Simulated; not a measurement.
Cell and atoms of amorphous Si₂₄O₅₁Y₂:

```yaml
crystal:
  lattice:
    - [10.35499, -0.16741, -0.00390]
    - [-0.16741, 10.61745, -0.08080]
    - [-0.00390, -0.08080, 10.26407]
  atoms:
    - { symbol: Si, position: [0.56888, 0.32956, 0.48607] }
    - { symbol: Si, position: [0.92688, 0.74702, 0.36881] }
    - { symbol: Si, position: [0.37727, 0.53251, 0.39741] }
    - { symbol: Si, position: [0.57599, 0.89272, 0.71179] }
    - { symbol: Si, position: [0.80630, 0.20107, 0.36215] }
    - { symbol: Si, position: [0.00484, 0.61301, 0.11505] }
    - { symbol: Si, position: [0.37469, 0.68451, 0.63135] }
    - { symbol: Si, position: [0.59508, 0.89649, 0.17108] }
    - { symbol: Si, position: [0.32007, 0.23942, 0.90257] }
    - { symbol: Si, position: [0.72832, 0.44123, 0.71549] }
    - { symbol: Si, position: [0.06817, 0.23103, 0.50265] }
    - { symbol: Si, position: [0.77062, 0.95079, 0.94867] }
    - { symbol: Si, position: [0.93687, 0.63637, 0.64833] }
    - { symbol: Si, position: [0.70841, 0.93467, 0.42948] }
    - { symbol: Si, position: [0.45777, 0.63336, 0.12555] }
    - { symbol: Si, position: [0.35471, 0.02991, 0.10038] }
    - { symbol: Si, position: [0.21227, 0.21627, 0.24322] }
    - { symbol: Si, position: [0.80200, 0.22241, 0.05340] }
    - { symbol: Si, position: [0.57600, 0.40344, 0.97673] }
    - { symbol: Si, position: [0.99624, 0.78591, 0.88725] }
    - { symbol: Si, position: [0.23326, 0.77075, 0.04208] }
    - { symbol: Si, position: [0.40928, 0.11743, 0.64400] }
    - { symbol: Si, position: [0.09154, 0.32345, 0.07574] }
    - { symbol: Si, position: [0.18713, 0.49078, 0.60357] }
    - { symbol: O, position: [0.31078, 0.10150, 0.96944] }
    - { symbol: O, position: [0.63981, 0.43021, 0.58496] }
    - { symbol: O, position: [0.83067, 0.32973, 0.72698] }
    - { symbol: O, position: [0.94161, 0.27374, 0.99121] }
    - { symbol: O, position: [0.92244, 0.91600, 0.92320] }
    - { symbol: O, position: [0.45569, 0.40143, 0.40814] }
    - { symbol: O, position: [0.15256, 0.80426, 0.90915] }
    - { symbol: O, position: [0.92118, 0.65249, 0.49462] }
    - { symbol: O, position: [0.49422, 0.02042, 0.73181] }
    - { symbol: O, position: [0.80747, 0.57738, 0.71371] }
    - { symbol: O, position: [0.67851, 0.28304, 0.38356] }
    - { symbol: O, position: [0.30793, 0.03973, 0.55570] }
    - { symbol: O, position: [0.91802, 0.65269, 0.23980] }
    - { symbol: O, position: [0.81869, 0.18176, 0.20419] }
    - { symbol: O, position: [0.17334, 0.30426, 0.92509] }
    - { symbol: O, position: [0.33310, 0.21308, 0.74727] }
    - { symbol: O, position: [0.76670, 0.10467, 0.95186] }
    - { symbol: O, position: [0.06147, 0.55060, 0.67299] }
    - { symbol: O, position: [0.36105, 0.68822, 0.01358] }
    - { symbol: O, position: [0.22576, 0.50730, 0.44950] }
    - { symbol: O, position: [0.48805, 0.76100, 0.71688] }
    - { symbol: O, position: [0.94480, 0.66706, 0.97584] }
    - { symbol: O, position: [0.18097, 0.20965, 0.39803] }
    - { symbol: O, position: [0.54984, 0.52735, 0.06516] }
    - { symbol: O, position: [0.79504, 0.06620, 0.43627] }
    - { symbol: O, position: [0.26716, 0.90234, 0.11826] }
    - { symbol: O, position: [0.12723, 0.34060, 0.61030] }
    - { symbol: O, position: [0.33329, 0.12275, 0.22539] }
    - { symbol: O, position: [0.73213, 0.89883, 0.09205] }
    - { symbol: O, position: [0.93692, 0.27179, 0.42602] }
    - { symbol: O, position: [0.79026, 0.81918, 0.37345] }
    - { symbol: O, position: [0.14250, 0.68725, 0.13696] }
    - { symbol: O, position: [0.54660, 0.75125, 0.17834] }
    - { symbol: O, position: [0.68098, 0.89097, 0.83175] }
    - { symbol: O, position: [0.31510, 0.54279, 0.68723] }
    - { symbol: O, position: [0.43996, 0.32250, 0.96145] }
    - { symbol: O, position: [0.08262, 0.18149, 0.15375] }
    - { symbol: O, position: [0.65283, 0.90146, 0.57296] }
    - { symbol: O, position: [0.50969, 0.20780, 0.56181] }
    - { symbol: O, position: [0.50374, 0.98898, 0.08747] }
    - { symbol: O, position: [0.68715, 0.32250, 0.04676] }
    - { symbol: O, position: [0.59745, 0.95457, 0.31895] }
    - { symbol: O, position: [0.02455, 0.46285, 0.10128] }
    - { symbol: O, position: [0.44192, 0.64350, 0.49144] }
    - { symbol: O, position: [0.62698, 0.44675, 0.83580] }
    - { symbol: O, position: [0.04661, 0.84560, 0.38631] }
    - { symbol: O, position: [0.37661, 0.57836, 0.24835] }
    - { symbol: O, position: [0.25044, 0.76803, 0.61285] }
    - { symbol: O, position: [0.03814, 0.11830, 0.60754] }
    - { symbol: O, position: [0.97205, 0.77084, 0.72779] }
    - { symbol: O, position: [0.22959, 0.35337, 0.17234] }
    - { symbol: Y, position: [0.99803, 0.24779, 0.78082] }
    - { symbol: Y, position: [0.14254, 0.92045, 0.55513] }
```

Methods: PBE, scalar-relativistic without spin-orbit coupling; r2SCAN, scalar-relativistic without spin-orbit coupling; HSE06, scalar-relativistic without spin-orbit coupling. Neutral PBE cell, which sets geometry, pressure and energy: sampling: a 2×2×2 Γ-centred mesh; Fermi-Dirac width 0.02 eV; no spin polarisation. Exact exchange is cut at the faces of this 10 Å cell, which leaves hybrid gaps a finite-size error.

The cell was made by melting and quenching with the CHGNet potential and then relaxed with DFT. O atoms were pushed apart under 1.9 Å during the dynamics, to hinder bonds among them. The hot cell started wider than the set density and was brought back towards it in steps. It is the lowest in DFT energy of 2 quenches. It is a model cell: composition and starting density were chosen by hand, and all elements were melted together. No dispersion term was used. Its density started from a set value of 2.38 and ended at 2.45 g/cm³. The simulated quench (nominally 400 K/ps over its main leg) is rapid and tends to freeze in more defects than a deposited or slowly cooled glass has. One small periodic cell is one sample of the glass; other quenches scatter about these values. Volume and shape were free in the relaxation, which ran on the zone centre alone and left a pressure of 0.00 GPa and forces up to 0.03 eV/Å on the 2×2×2 mesh.

**Question.** Give the spacing of the highest filled and lowest empty levels.

**Answer.** 
The level gap on a 2×2×2 Γ-centred mesh (PBE) is 4.20 eV, the level gap at the zone centre (PBE) is 4.20 eV and the level gap at the zone centre (r2SCAN) is 4.73 eV. The level gap at the zone centre (HSE06) is 5.85 eV.

**Question.** At PBE and the zone centre, how localised are the states just below and above the Fermi level (participation number: the atoms over which a state spreads)?

**Answer.** The highest filled state is spread over 3.8 atoms' worth, largest on O36, with weights by element (charge in smoothed Voronoi cells) O 0.96, Si 0.04, Y 0.01. The lowest empty state is spread over 9.1 atoms' worth, largest on Y76, with weights by element (charge in smoothed Voronoi cells) O 0.55, Y 0.35, Si 0.11.

At PBE the levels at the filled edge of the gap are localised (band-tail or defect states).

Neighbours within Si-Si 2.60 Å, Si-O 1.96 Å, Si-Y 3.09 Å, O-O 1.58 Å, O-Y 2.82 Å, Y-Y 3.74 Å count as bonded. Two cations that share two anions don't count as bonded, nor two that share one unless they lie closer than Si-Si 2.38 Å, Si-Y 3.01 Å, Y-Y 3.64 Å.

Added carriers, by PBE, scalar-relativistic without spin-orbit coupling run with an electronic-structure code on the zone centre alone. Charged cells keep the cell fixed and stand in a uniform background, with no image correction, at a width of 0.01 eV; where the count is odd the moment is locked at 1 μB, unless the neutral cell bore moments. Each starts from the undistorted neutral geometry alone. PBE's self-interaction favours spread-out carriers, so it can miss traps that a hybrid finds.

**Question.** What happens at PBE when the cell takes an extra electron and the atoms relax?

**Answer.** Relaxation lowers the charged cell by 0.26 eV. The largest moves are O32 0.51 Å, O34 0.44 Å, O70 0.38 Å, O27 0.37 Å. The level that holds the added charge spreads over 7.0 atoms' worth, most on Y76 (weight 0.31): a partly localised carrier. No bond crosses its cut-off with a change of over 0.15 Å (metal-metal contacts aside). Made neutral again at that geometry, the cell lies +0.54 eV from the neutral start.

**Question.** What happens at PBE when the cell takes a hole and the atoms relax?

**Answer.** Relaxation lowers the charged cell by 0.22 eV. The largest moves are Y77 0.21 Å, O72 0.16 Å, O36 0.14 Å, O32 0.12 Å. The level that was emptied spreads over 4.4 atoms' worth, most on O36 (weight 0.38): a localised (trapped) carrier, which neighbours of that atom can share. Bonds formed: O74-Y77. Made neutral again at that geometry, the cell lies +0.47 eV from the neutral start.
